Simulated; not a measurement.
Consider Ti vacancy in TiAl (P4/mmm), neutral cell. The step: Al moves across to the other sublattice, leaving an antisite beside a new vacancy; the atom moves 2.78 Å along (0.49, -0.49, -0.49) of the unit cell; from a vacant Ti site with 12 nearest neighbours to a vacant Al site with 12 nearest neighbours, Al on the Ti site 2.85 Å away; the moving atom starts with neighbours 2 Al at 2.82, 2 Al at 2.83; 2 Ti at 2.83, Ti at 2.84, 3 Ti at 2.85, Ti at 2.87 Å and ends with 3 Al at 2.86, Al at 2.88, 2 Al at 2.90, Al at 2.92; 2 Ti at 2.76, 2 Ti at 2.78 Å. A PBE band (plane-wave PAW, a 2×2×2 k-point mesh shifted by half a step, 36 host sites, 50 SCF runs with any check of the saddle's order, static, no finite-size correction) gives a forward barrier of 1.48 eV. The program found a first-order saddle point. Forms of the defect that were not tried may lie lower.

Single points at the band's start and saddle point can refine it. Rough cost of one point, in units of the band's mean SCF on the same machine:

```csv
Level,Cost of one point
"PBE, a 4×4×4 k-point mesh shifted by half a step",about 8
"r2SCAN at 500 eV, a 2×2×2 k-point mesh shifted by half a step",about 4
```

### Question
Which of these move the barrier by more than 0.1 eV, and how far does each move it?

### Answer
PBE, a 4×4×4 k-point mesh shifted by half a step: -0.01 eV; r2SCAN at 500 eV, a 2×2×2 k-point mesh shifted by half a step: +0.18 eV. Each functional is compared with PBE at the same k-points.

The program is a quantum-chemistry and plane-wave code.
